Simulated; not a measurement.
**Worked example: self-consistent single point of Mo₂C (P-3m1, 3 atoms in the cell) in the unnamed code**

Computed with PBEsol, PAW files made with PBE (plane waves; the unnamed code).

This input was run:

Unnamed-code input:
```yaml
# Mo2C
crystal:
  lattice:
    - [3.125728, 0.000000, 0.000000]
    - [-1.562864, 2.706960, 0.000000]
    - [0.000000, 0.000000, 4.744728]
  atoms:
    - { symbol: Mo, position: [0.333333, 0.666667, 0.249770] }
    - { symbol: Mo, position: [0.666667, 0.333333, 0.750230] }
    - { symbol: C, position: [0.000000, 0.000000, 0.500000] }
basis:
  ecutwfc: 420.0
kpoints:
  mp_grid: { grid: [14, 14, 8] }
hamiltonian:
  xc: pbesol
  pseudopotentials: { paw: { folder: ./paw }, kind: paw }
scf:
  occupations: { method: gaussian, width: 0.1 }
output:
  forces: true
  eigenvalues: true
  stress: true
```

Output, abridged:

```
WARN the atoms were moved onto the symmetric positions of the space group found under crystal.symmetry.tolerance 1.0e-5 (fractional …
Pseudopotentials: kind: paw
Pseudopotential: Mo, paw, valence charge 14
Pseudopotential: C, paw, valence charge 4
Crystal: 3 atoms, lattice volume = 40.146 Å³
Basis set: ecut = 420 eV, 783 PW (Γ), exchange–correlation on 48×48×64 points (8 copies of the dense FFT grid, shifted against one another)
Bands: 20, of which v1, the nominal top of the filled ones, is band 16 counted from 1 (15 counted from 0)
Symmetry: 12 space group operations
Space group: P-3m1 (ITA 164), of the structure as read, at distance tolerance 3.4e-5 Å
k-points: 168 of 1568
PAW frozen core: Mo, regenerated for the run's functional, and the local potential with it
PAW frozen core: C, regenerated for the run's functional, and the local potential with it
Initial density: superposition of atomic densities (chi_scale 0.1, normalization cell, long waves kept (reshape's long-wave potential 0.01 eV rms))
Initial wavefunctions: pseudopotential atomic-orbital guess
Eigensolver: davidson
Functional: x = pbesol(κ = 0.804, μ = 0.12345679012345678), c = pbesol(β = 0.046)
SCF iter   1: F=—  HF=-10045.175249 eV  |F-HF|=—  |Δ(HF+E_count)|=         —  Δρ=1.48e-1  dr2=1.30e1  ethr=3.10e-3  ⟨swp⟩=5.0  Hψ=13871  notcnv=0
all-band conjugate gradients solve this SCF's bands
preconditioner: auto → none
SCF iter   2: F=—  HF=-10042.870074 eV  |F-HF|=—  |Δ(HF+E_count)|=    2.31e0  Δρ=8.44e-2  dr2=4.26e0  ethr=3.10e-3  ⟨swp⟩=2.4  Hψ=7285  notcnv=0  defer=19
SCF iter   3: F=—  HF=-10041.839207 eV  |F-HF|=—  |Δ(HF+E_count)|=    1.03e0  Δρ=9.52e-3  dr2=1.13e-1  ethr=3.10e-3  ⟨swp⟩=3.2  Hψ=6677  notcnv=0  defer=19
SCF iter   4: F=—  HF=-10041.835626 eV  |F-HF|=—  |Δ(HF+E_count)|=   3.58e-3  Δρ=7.04e-3  dr2=7.34e-2  ethr=3.53e-4  ⟨swp⟩=2.0  Hψ=6483  notcnv=0  defer=24
SCF iter   5: F=—  HF=-10041.821012 eV  |F-HF|=—  |Δ(HF+E_count)|=   1.46e-2  Δρ=3.00e-3  dr2=1.41e-2  ethr=2.29e-4  ⟨swp⟩=2.2  Hψ=4118  notcnv=0  defer=24
SCF iter   6: F=—  HF=-10041.817762 eV  |F-HF|=—  |Δ(HF+E_count)|=   3.25e-3  Δρ=6.91e-4  dr2=7.45e-4  ethr=4.39e-5  ⟨swp⟩=2.0  Hψ=4419  notcnv=0  defer=24
SCF iter   7: F=—  HF=-10041.817597 eV  |F-HF|=—  |Δ(HF+E_count)|=   1.64e-4  Δρ=9.67e-5  dr2=1.23e-5  ethr=2.33e-6  ⟨swp⟩=2.0  Hψ=4527  notcnv=0  defer=24
SCF iter   8: F=—  HF=-10041.817631 eV  |F-HF|=—  |Δ(HF+E_count)|=   3.40e-5  Δρ=1.21e-5  dr2=8.00e-8  ethr=3.13e-10  ⟨swp⟩=4.9  Hψ=17361  notcnv=0
SCF iter   9: F=-10041.817631 eV  HF=-10041.817631 eV  |F-HF|=4.38e-10  |Δ(HF+E_count)|=   1.17e-8  Δρ=1.76e-6  dr2=7.99e-10  ethr=2.50e-10  ⟨swp⟩=2.1  Hψ=11426  notcnv=0
SCF 1 converged in 9 iterations: F = -10041.817631 eV  dr2 = 7.99e-10
SCF converged after 9 iterations
Free energy (F): -10041.817631 eV
Harris-Foulkes:  -10041.817631 eV  (|F-HF|=4.38e-10)
Internal energy: -10041.808499 eV  (E = F + TS)
E sigma→0 (E₀):  -10041.813065 eV
Entropy (-TS):   -0.009132 eV (-3.044 meV/atom)
Fermi energy:    18.170289 eV
--- Per-component energies (eV) ---
  E_band       = -162.826331
  E_kinetic    = 921.643179
  E_local      = -1807.818340  (includes V_loc(G=0)·N_el)
  E_nonlocal   = 322.302642
  E_hartree    = 610.666347
  E_xc         = -394.762645
  E_vxc        = -493.123898  (∫ρ·V_xc dr)
  E_paw        = -6403.114583  (= ΣΔE_a)
  E_vpaw       = -327.162031  (= ΣTr[D̂ρ^β])
  E_aug_tail   = 0.000105  (compensation charges beyond the density's cutoff)
  E_ewald      = -3291.164904
  E_core_change = 0.439700  (= ΣΔE_core)
  E_smearing   = -0.009132  (= −TS)
  E_closure    = 0.000000  (closes the sum)
  Σ components = -10041.817631   (vs F -10041.817631, Δ=0.00e0)
--- Forces (eV/Å), atoms counted from 1 ---
  atom   1  Mo     0.00000000    -0.00000000     0.74466524
  atom   2  Mo     0.00000000     0.00000000    -0.74466524
  atom   3  C      0.00000000    -0.00000000     0.00000000
  max |Σ_I F_I| component: 1.84e-30 eV/Å
--- Stress (GPa, compression-positive) ---
      -23.175001       0.000000       0.000000
        0.000000     -23.175001      -0.000000
        0.000000      -0.000000     -22.673724
  P = ⅓ Tr σ = -23.0079 GPa (-230.079 kbar)
  The stress holds the Pulay correction. Without it, at fixed plane waves, as pw.x and ABINIT print it: P = -23.0986 GPa
--- Band table (eV; the first three rows and the last of 168) ---
  k-point 0: bands = ["-43.3236", "-43.1998", "-17.7779", "-17.2210", "-17.2210", "-17.1004", "-17.1004", "-16.9674", "5.4740", "11.4011", "13.5367", "13.5367", "15.6723", "17.0164", "17.0446", "17.0446", "17.2142", "17.2142", "18.6875", "18.6875"]
  k-point 1: bands = ["-43.3189", "-43.2045", "-17.7489", "-17.2164", "-17.2164", "-17.1051", "-17.1051", "-16.9994", "5.5225", "11.3576", "13.4908", "13.4908", "15.6683", "16.8780", "16.8897", "16.8897", "17.3860", "17.3860", "18.8776", "18.8776"]
  k-point 2: bands = ["-43.3057", "-43.2180", "-17.6661", "-17.2034", "-17.2034", "-17.1182", "-17.1182", "-17.0896", "5.6438", "11.2412", "13.3897", "13.3897", "15.6748", "16.5966", "16.5966", "16.6076", "17.8535", "17.8535", "19.2212", "19.2212"]
  k-point 167: bands = ["-43.2102", "-43.2095", "-17.6397", "-17.6367", "-17.4880", "-17.4396", "-17.1119", "-17.1100", "6.7009", "12.0840", "12.3171", "13.4222", "15.8955", "16.1379", "16.1780", "17.6007", "18.5503", "18.8388", "20.8624", "21.1668"]
```

The run converged in 9 iterations.

The starting cell comes from a database of computed structures (which also holds hypothetical and non-ambient phases and stackings), without a prior relaxation at this level. Its lattice was rescaled by a random factor within 2.5 % of one. Spin polarisation is off. With a pressure of about -23 GPa the cell is away from its equilibrium volume at this level. The unnamed code's pressure includes its estimate of the finite-basis (Pulay) stress.
